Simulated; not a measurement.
Several settings converged on a (111) slab of Ge (cut from a parent of space group no. 227; 6 atoms in the cell)

```
CELL_PARAMETERS angstrom
      4.02081     0.00000     0.00000
      2.01041     3.48213     0.00000
      0.00000     0.00000    23.02820
ATOMIC_POSITIONS crystal
  Ge 0.25000 0.25000 0.30397
  Ge 0.25000 0.25000 0.41090
  Ge 0.58333 0.58333 0.44654
  Ge 0.58333 0.58333 0.55346
  Ge 0.91667 0.91667 0.58910
  Ge 0.91667 0.91667 0.69603
```

Base method: PBE (plane waves, PAW).

Base settings: basis.ecutwfc = 420 eV; kpoints.mp_grid.grid = 7 7 1; hamiltonian.xc = pbe; hamiltonian.pseudopotentials = {kind: paw} (the program's default PAW files); scf.occupations.method = fermi_dirac; scf.occupations.width = 0.01 eV.

The count of work is k-points × plane waves × bands × iterations; it is no time. 

**The k-point mesh**

Only quantities that move along the ladder and can be compared are tabulated.

| kpoints.mp_grid.grid | free energy less the last step's (meV/atom) | largest difference of a force vector from the last step's (eV/Å) | count of work / last |
|---|---|---|---|
| 2 2 1 | 271.35 | 1.151 | 0.061 |
| 3 3 1 | 153.58 | 0.381 | 0.068 |
| 4 4 1 | 41.78 | 0.419 | 0.066 |
| 5 5 1 | 8.47 | 0.145 | 0.11 |
| 6 6 1 | 4.47 | 0.128 | 0.10 |
| 7 7 1 | 2.70 | 0.026 | 0.13 |
| 8 8 1 | 0.44 | 0.055 | 0.16 |
| 9 9 1 | 0.55 | 0.035 | 0.27 |
| 11 11 1 | -0.44 | 0.038 | 0.23 |
| 13 13 1 | -0.49 | 0.027 | 0.30 |
| 15 15 1 | -0.16 | 0.007 | 0.50 |
| 18 18 1 | -0.20 | 0.050 | 0.61 |
| 21 21 1 | -0.19 | 0.009 | 0.69 |
| 24 24 1 | 0.00 | 0.000 | 1.0 |

Coarsest kpoints.mp_grid.grid that holds the free energy within 5 meV/atom of the last step, with all finer ones: 6 6 1, at 0.10 of the last step's count of work; the step before is off by 8.5 meV/atom.

Coarsest kpoints.mp_grid.grid that holds the forces within 0.02 eV/Å of the last step, with all finer ones: 21 21 1; the step before is off by 0.050 eV/Å.

**The depth of the slab**

On a (111) slab of Ge (cut from a parent of space group no. 227; 2 atoms in the cell), and deeper slabs.

Surface energy = (E_slab − N e_bulk)/2A, with e_bulk from the bulk crystal on its finest mesh (256 k-points); errors per atom of slab and bulk, whose meshes differ, grow with N.

The mesh stays at the base's, so the ladder's end is converged at best in this setting alone.

Only quantities that move along the ladder and can be compared are tabulated.

| atoms | unrelaxed surface energy (J/m²) | count of work / last |
|---|---|---|
| 2 | 1.814 | 0.030 |
| 4 | 1.862 | 0.060 |
| 6 | 1.836 | 0.12 |
| 8 | 1.882 | 0.30 |
| 10 | 1.878 | 0.38 |
| 12 | 1.872 | 0.51 |
| 14 | 1.872 | 0.60 |
| 18 | 1.879 | 1.0 |

Smallest size that holds the unrelaxed surface energy within 0.02 J/m² of the last step, with all finer ones: 8, at 0.30 of the last step's count of work; the step before is off by 0.043 J/m².

On the base run: the starting cell has typed, rounded lattice constants, without a prior relaxation at this level. The slab is cut from that crystal, and its faces are unrelaxed. The cut breaks three bonds per surface atom, so each outermost atom keeps one neighbour; the usual Ge(111) face, cut between the double layers, breaks only one. The surface energies above belong to the three-bond cut and aren't those of the usual face. Its lattice was rescaled by up to half a per cent. Spin polarisation is off, though cut faces can carry moments; the slab shows no gap.

Keys are those of the program.
